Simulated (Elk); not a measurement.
A working Elk input for ZnAu (Pm-3m, 2 atoms in the cell) (DFT, LDA (PW92), all-electron FP-LAPW, Elk's shipped species files, APW+lo basis with extra local orbitals):

```
tasks
  0

xctype
  3

rgkmax
  8.0

gmaxvr
  14.0

nxlo
  2

lorbcnd
  .true.

rmtscf
  0.92

lmaxi
  2

stype
  3

swidth
  0.00367493

avec
    5.9033248893    0.0000000000    0.0000000000
    0.0000000000    5.9033248893    0.0000000000
    0.0000000000    0.0000000000    5.9033248893

atoms
  2   : nspecies
  'Zn.in'   : spfname
  1   : natoms; atposl, bfcmt below
  0.5000000000  0.5000000000  0.5000000000    0.0 0.0 0.0
  'Au.in'   : spfname
  1   : natoms; atposl, bfcmt below
  0.0000000000  0.0000000000  0.0000000000    0.0 0.0 0.0

ngridk
  7 7 7

vkloff
  0.5 0.5 0.5
```

The run converged in 17 iterations: free energy E − TS -566836.5197 eV; pressure from finite strains at a fixed basis (rough; not comparable with other codes) -2.79 GPa; Fermi level (on the code's own zero) 9.09 eV. Each of these slips is then made, one at a time:

(1)
```diff
 tasks
   0
-
 xctype
   3
```

(2)
```diff
+
+nempty
+  0
```

Q: How does each altered input end?

A: 
(1) No blank line behind the list of tasks. The program stopped before any SCF iteration.
```
Error(readinput): error reading tasks
(blank line required after tasks block)
```

(2) Too few bands. The program stopped before any SCF iteration, with the message: Error(readinput): nempty <= 0 : 0.000000000.

The starting cell comes from a database of computed structures (which also holds hypothetical and non-ambient phases and stackings), without a prior relaxation at this level. Its lattice was rescaled by a random factor within 2.5 % of one. Values depend on the basis (sphere radii, cutoffs, local orbitals), which need not be converged.

Left out of this page: 3 runs of the series outside the window shown, repeating another row's setting, or not comparable.
